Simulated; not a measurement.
A user runs the unnamed code on BaAg2SnTe4 (I-4, 8 atoms in the cell) and asks whether the run is sound. The aim is a self-consistent single point with DFT, PBE, plane waves, default PAW files.

This input was run:

Unnamed-code input:
```yaml
# BaAg2SnTe4
crystal:
  lattice:
    - [-3.56713800, 3.56713800, 7.14545000]
    - [3.56713800, -3.56713800, 7.14545000]
    - [3.56713800, 3.56713800, -7.14545000]
  atoms:
    - { symbol: Ag, position: [0.00000000, 0.00000000, 0.00000000] }
    - { symbol: Ag, position: [0.75000000, 0.25000000, 0.50000000] }
    - { symbol: Ba, position: [0.25000000, 0.75000000, 0.50000000] }
    - { symbol: Sn, position: [0.50000000, 0.50000000, 0.00000000] }
    - { symbol: Te, position: [0.62900000, 0.62800000, 0.51300000] }
    - { symbol: Te, position: [0.11500000, 0.11600000, 0.48700000] }
    - { symbol: Te, position: [0.37200000, 0.88500000, 0.00100000] }
    - { symbol: Te, position: [0.88400000, 0.37100000, 0.99900000] }
basis:
  ecutwfc: 145.0
kpoints:
  mp_grid: { grid: [4, 4, 4] }
hamiltonian:
  xc: pbe
  pseudopotentials: { kind: paw }
scf:
  occupations: { method: gaussian, width: 0.272 }
output:
  forces: true
  eigenvalues: true
  stress: true
```

Log, with long lists cut:

```
WARN basis.ecutwfc = 145 eV is below the records' recommended cutoff, and the density's cutoff is lower with it unless basis.ecutrho_ratio is high enough to …
WARN dft: RAYON_NUM_THREADS=1 ignored (pool sized by the plan → 1); use --threads N
Pseudopotentials: kind: paw
Pseudopotential: Ag, paw, valence charge 19
Pseudopotential: Ba, paw, valence charge 10
Pseudopotential: Sn, paw, valence charge 14
Pseudopotential: Te, paw, valence charge 16
Crystal: 8 atoms, lattice volume = 363.688 Å³
Basis set: ecut = 145 eV, 1419 PW (Γ), exchange–correlation on 72×72×72 points (8 copies of the dense FFT grid, shifted against one another)
Bands: 76, of which v1, the nominal top of the filled ones, is band 63 counted from 1 (62 counted from 0)
Symmetry: 4 space group operations
Space group: I-4 (ITA 82), of the structure as read, at distance tolerance 7.1e-5 Å
k-points: 14 of 64 (time reversal used)
Initial density: superposition of atomic densities (neutral atoms: chi_scale 0, normalization atom), corrected by the library's trained network
Initial wavefunctions: pseudopotential atomic-orbital guess
Eigensolver: davidson
Functional: x = pbe(κ = 0.804, μ = 0.2195149727645171), c = pbe(β = 0.06672455060314922)
SCF iter   1: F=—  HF=-54721.950844 eV  |F-HF|=—  |Δ(HF+E_count)|=         —  Δρ=2.63e-1  dr2=1.85e2  ethr=1.77e-3  ⟨swp⟩=5.9  Hψ=3805  notcnv=0
all-band conjugate gradients solve this SCF's bands
preconditioner: auto → LDOS
SCF iter   2: F=—  HF=-54648.065575 eV  |F-HF|=—  |Δ(HF+E_count)|=    7.39e1  Δρ=8.93e-2  dr2=4.94e1  ethr=1.77e-3  ⟨swp⟩=4.0  Hψ=3752  notcnv=0  defer=28
   [... lines left out ...]
SCF iter   9: F=—  HF=-54625.892786 eV  |F-HF|=—  |Δ(HF+E_count)|=   1.87e-5  Δρ=3.32e-5  dr2=6.45e-6  ethr=9.49e-8  ⟨swp⟩=2.0  Hψ=1343  notcnv=0  defer=99
SCF iter  10: F=—  HF=-54625.892313 eV  |F-HF|=—  |Δ(HF+E_count)|=   4.72e-4  Δρ=1.09e-5  dr2=5.72e-7  ethr=5.12e-9  ⟨swp⟩=2.0  Hψ=1835  notcnv=0  defer=99
SCF iter  11: F=-54625.892314 eV  HF=-54625.892314 eV  |F-HF|=1.48e-8  |Δ(HF+E_count)|=   1.22e-7  Δρ=2.51e-6  dr2=2.81e-8  ethr=7.94e-11  ⟨swp⟩=11.1  Hψ=4737  notcnv=0
SCF 1 converged in 11 iterations: F = -54625.892314 eV  dr2 = 2.81e-8
Free energy (F): -54625.892314 eV
Internal energy: -54625.608072 eV  (E = F + TS)
E sigma→0 (E₀):  -54625.750193 eV
Entropy (-TS):   -0.284242 eV (-35.530 meV/atom)
Fermi energy:    3.943020 eV
--- Forces (eV/Å), atoms counted from 1 ---
  atom   1  Ag     0.00000000    -0.00000000     0.00000000
  atom   2  Ag    -0.00000000    -0.00000000     0.00000000
  atom   3  Ba    -0.00000000     0.00000000     0.00000000
  atom   4  Sn    -0.00000000     0.00000000     0.00000000
  atom   5  Te    -0.43690630     1.24740970     0.36343847
  atom   6  Te     0.43690630    -1.24740970     0.36343847
  atom   7  Te     1.24740970     0.43690630    -0.36343847
  atom   8  Te    -1.24740970    -0.43690630    -0.36343847
--- Stress (GPa, compression-positive) ---
       -1.474179      -0.000000       0.000000
        0.000000      -1.474179       0.000000
        0.000000       0.000000      -1.316759
  P = ⅓ Tr σ = -1.4217 GPa (-14.217 kbar)
  The stress holds the Pulay correction. Without it, at fixed plane waves, as pw.x and ABINIT print it: P = -685.8230 GPa
```

Q: Is anything amiss in this input, and did it matter?

A: The run is not sound. The fault is a basis or grid far too coarse for these potentials. Far below the cutoff that the potentials were made for, the basis cannot represent the orbitals near the nuclei, and energies, forces and above all the stress without a Pulay correction go wrong. To fix it, restore the cutoff that the potentials need and check convergence. The run converged in 11 iterations without an error; against the sound input the free energy goes up by 56.3 eV/atom, the pressure goes from -1.30 to -1.42 GPa and the largest force goes from 2.130 to 1.371 eV/Å. At a fixed set of plane waves, without the program's Pulay estimate, the pressure is -685.82 GPa against -1.31 GPa.

An input that runs soundly differs in these lines (not the only fix; some lines may just follow from the change or write a value another way):
```diff
-  ecutwfc: 145.0
+  ecutwfc: 30.9 Ry
-  occupations: { method: gaussian, width: 0.272 }
+  occupations: { method: gaussian, width: 0.02 Ry }
```

With that input, the run converged in 7 iterations: free energy E − TS (on the zero of these files) -55076.1105 eV; pressure -1.30 GPa; largest force (vector length) 2.130 eV/Å (DFT, PBE, plane waves, default PAW files).

On the sound input: the starting cell was generated: these elements placed on a structure prototype, without a prior relaxation; it need not be a known phase or ordering of this composition. Its lattice was rescaled by a random factor within 2.5 % of one. Spin-orbit coupling is off. Forces in this geometry exceed 1 eV/Å. The unnamed code's pressure includes its estimate of the finite-basis (Pulay) stress. A gap is left out here, as mesh or smearing make it unsure.
